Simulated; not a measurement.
# Response to strain in CdF2

Take CdF2 in the fluorite structure (space group Fm-3m, No. 225; a = 5.3840 Å) as the base. Axes: x, y, z lie along the cube axes.

Strains are applied to the cell and any free atomic positions relax.

Level of theory: PBEsol, PAW, 420 eV (no SOC).

Notes on the quantities. energy relative to the base: free energy F.

| uniaxial strain ε_zz (%) | energy relative to the base (meV/atom) |
|---|---|
| 0 | 0.0 |
| 0.5 | 0.1 |
| 1 | ? |
| 1.5 | 1.6 |
| 2 | 2.8 |
| 2.5 | 4.4 |
| 3 | 6.3 |

**Question.** Fit ΔE = Aε² + Bε³ (ε in %) to the rows shown and predict the withheld row.

**Answer.** Least squares on the printed values gives A = 0.708 and B = -0.0023 meV/atom (largest residual 0.1 meV/atom); this predicts 0.7 meV/atom, and the run gives 0.7 meV/atom, in agreement.

No phonon test of stability was made.
